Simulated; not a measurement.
# BeO with two functionals, electrons 1.0×10^22 cm⁻³

The reference is BeO in the wurtzite structure (space group P6_3mc, No. 186; a = 2.7118 Å, c = 4.4046 Å).

(Cell as relaxed with PBE.)

Levels (PAW): PBE (420 eV, no SOC); r2SCAN (500 eV, no SOC).

Each level relaxes its own structure.

```json
[
 {"base": "volume per atom", "PBE": "7.01 Å³", "r2SCAN": "6.85 Å³"},
 {"base": "lattice parameter a", "PBE": "2.712 Å", "r2SCAN": "2.690 Å"},
 {"base": "band gap", "PBE": "7.45 eV", "r2SCAN": "8.55 eV"}
]
```

One thing is altered: electrons 1.0×10^22 cm⁻³, on a uniform background at fixed cell.

```json
[
 {"quantity": "gap between the host's bands", "PBE": "7.24 eV", "r2SCAN": "8.41 eV"},
 {"quantity": "shift of the gap caused by the change", "PBE": "-0.21 eV", "r2SCAN": "-0.14 eV"},
 {"quantity": "Fermi level relative to the doped band's edge (positive inside the band; to 0.05 eV)", "PBE": "+1.55 eV", "r2SCAN": "+1.50 eV"}
]
```

PBE's gap between the host's bands lies 1.17 eV below r2SCAN's; PBE's shift of the gap caused by the change lies 0.07 eV below r2SCAN's; PBE's Fermi level from band edge lies 0.05 eV above r2SCAN's. Neither level is exact; r2SCAN is the comparison here, not a measurement.

Charged cell with a jellium background: band edges are those of the host's band count, energies are not comparable with the neutral cell, and many-body gap narrowing is missing. Stability against distortions was not tested.
